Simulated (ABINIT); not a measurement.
ABINIT run on NbH₂ (Fm-3m, 3 atoms in the cell): self-consistent single point.

Method of the run: PBEsol, norm-conserving pseudopotentials (PseudoDojo nc-fr-04 PBEsol standard) (plane waves; ABINIT).

```xyz
3
Lattice="0.0000 2.2815 2.2815 2.2815 0.0000 2.2815 2.2815 2.2815 0.0000" Properties=species:S:1:pos:R:3 pbc="T T T"
Nb     0.0000     0.0000     0.0000
H      1.1407     1.1407     1.1407
H      3.4223     3.4223     3.4223
```

Reference input (self-consistent single point, DFT, PBEsol, plane waves, norm-conserving pseudopotentials (PseudoDojo nc-sr-04 PBEsol standard)): pseudos = [Nb.upf, H.upf]; ecut = 41 Ha; occopt = 3; tsmear = 0.05 eV; ngkpt = 8 8 8; nshiftk = 1; shiftk = 0 0 0; potentials = PseudoDojo nc-sr-04 PBEsol standard; nband = 13; kptopt = 1; nstep = 50; tolvrs = 1e-11. This run's input differs from it in these lines:

```diff
@@ -1,2 +1,2 @@
-# NbH2, PseudoDojo nc-sr-04 PBEsol standard
+# NbH2, PseudoDojo nc-fr-04 PBEsol standard
 pp_dirpath "./"
```

Its files differ too (potentials: PseudoDojo nc-sr-04 PBEsol standard → PseudoDojo nc-fr-04 PBEsol standard).

Output, abridged:

```
--- !BeginCycle
solver: {iscf: 7, nstep: 50, nline: 4, wfoptalg: 0, }
tolerances: {tolvrs: 1.00E-11, }
...

     iter   Etot(hartree)      deltaE(h)  residm     vres2
 ETOT  1  -63.357771421834    -6.336E+01 1.051E-01 3.198E+02
 ETOT  2  -63.420120135373    -6.235E-02 9.330E-03 6.823E+01
 ETOT  3  -63.431345491889    -1.123E-02 1.080E-03 5.879E-02
 ETOT  4  -63.431356549869    -1.106E-05 1.097E-03 1.369E-03
 ETOT  5  -63.431356743249    -1.934E-07 2.690E-04 6.491E-06
 ETOT  6  -63.431356744310    -1.060E-09 2.748E-04 7.034E-09
 ETOT  7  -63.431356744308     1.705E-12 1.935E-04 4.515E-10
 ETOT  8  -63.431356744309    -9.663E-13 1.300E-04 5.598E-13
 At SCF step    8       vres2   =  5.60E-13 < tolvrs=  1.00E-11 =>converged.

 Cartesian components of stress tensor (hartree/bohr^3)
  sigma(1 1)=  1.72872747E-04  sigma(3 2)=  0.00000000E+00
  sigma(2 2)=  1.72872747E-04  sigma(3 1)=  0.00000000E+00
  sigma(3 3)=  1.72872747E-04  sigma(2 1)=  0.00000000E+00

 ----iterations are completed or convergence reached----

 reduced coordinates (array xred) for    3 atoms
       0.000000000000      0.000000000000      0.000000000000
       0.250000000000      0.250000000000      0.250000000000
       0.750000000000      0.750000000000      0.750000000000
 cartesian forces (eV/Angstrom) at end:
    1     -0.00000000000000    -0.00000000000000    -0.00000000000000
    2     -0.00000000000000    -0.00000000000000    -0.00000000000000
   [... lines left out ...]
 Fermi (or HOMO) energy (hartree) =   0.45710   Average Vxc (hartree)=  -0.45777
 Fermi (or HOMO) energy (eV) =  12.43839   Average Vxc (eV)= -12.45646
   [... lines left out ...]
total_energy        : -6.34313567443090E+01
total_energy_eV     : -1.72605499712999E+03
band_energy         : -5.32422022194666E+00
...

-Cartesian components of stress tensor (GPa)         [Pressure= -5.0861E+00 GPa]
- sigma(1 1)=  5.08609096E+00  sigma(3 2)=  0.00000000E+00
- sigma(2 2)=  5.08609096E+00  sigma(3 1)=  0.00000000E+00
- sigma(3 3)=  5.08609096E+00  sigma(2 1)=  0.00000000E+00

 Calculation completed.
```

The run converged in 8 iterations. Against the reference run the pressure goes from -5.20 to -5.09 GPa.

The starting cell comes from a database of published, mostly measured structures (it also holds non-ambient and calculated ones), without a prior relaxation at this level. Spin polarisation is off, and so is spin–orbit coupling (nspinor = 1) despite the fully relativistic potentials, so the change in pressure is no spin–orbit effect. With a pressure of about -5 GPa the cell is away from its equilibrium volume at this level.
